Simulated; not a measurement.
```yaml
crystal:
  lattice:
    - [3.89495, 0.00000, 0.00000]
    - [-1.94747, 3.37312, 0.00000]
    - [0.00000, 0.00000, 29.58417]
  atoms:
    - { symbol: Al, position: [0.00000, 0.00000, 0.99980] }
    - { symbol: P, position: [0.00000, 0.00000, 0.08036] }
    - { symbol: Al, position: [0.33333, 0.66667, 0.10719] }
    - { symbol: P, position: [0.33333, 0.66667, 0.18783] }
    - { symbol: Al, position: [0.66667, 0.33333, 0.21469] }
    - { symbol: P, position: [0.66667, 0.33333, 0.29532] }
    - { symbol: Al, position: [0.00000, 0.00000, 0.32218] }
    - { symbol: P, position: [0.00000, 0.00000, 0.40284] }
    - { symbol: Al, position: [0.33333, 0.66667, 0.42961] }
    - { symbol: As, position: [0.33333, 0.66667, 0.51315] }
    - { symbol: Al, position: [0.66667, 0.33333, 0.54369] }
    - { symbol: As, position: [0.66667, 0.33333, 0.62717] }
    - { symbol: Al, position: [0.00000, 0.00000, 0.65771] }
    - { symbol: As, position: [0.00000, 0.00000, 0.74120] }
    - { symbol: Al, position: [0.33333, 0.66667, 0.77174] }
    - { symbol: As, position: [0.33333, 0.66667, 0.85522] }
    - { symbol: Al, position: [0.66667, 0.33333, 0.88575] }
    - { symbol: As, position: [0.66667, 0.33333, 0.96921] }
```

Levels used, each named beside its values: PBE (plane waves to 420 eV, PAW); HSE06 (plane waves to 420 eV, PAW). Geometries and values that name no level are of the first. Spin–orbit coupling is left out; PBE gaps are too small against experiment. Its k-point mesh 9×9×1, Fermi–Dirac width 0.01 eV. HSE06 ran on meshes of its own (6×6×2); its edges and gaps are taken over the mesh and over extra points off it, mostly where PBE has its edges.

Problem. This cell holds two materials in layers. Name them, and give its gap and band alignment.

Solution. A (111) superlattice of 4 double layers of AlP and 5 of AlAs (both in the zinc blende type), in-plane lattice that of AlP; the cell holds Al9P4As5. Offsets are the edge of AlAs less that of AlP.
strain of bulk AlAs held on this lattice, in plane and along the normal: -3.84 %, then +2.00 %
PBE gap of the superlattice over the mesh and listed points off it: 1.07 eV
valence offset, AlAs less AlP (PBE): +0.69 eV
conduction offset, AlAs less AlP (PBE): +0.17 eV
alignment (PBE): type II (staggered)
valence offset, AlAs less AlP (HSE06 edges on the PBE line-up): +0.73 eV
conduction offset, AlAs less AlP (HSE06 edges on the PBE line-up): +0.15 eV
alignment (HSE06 edges on the PBE line-up): type II (staggered)
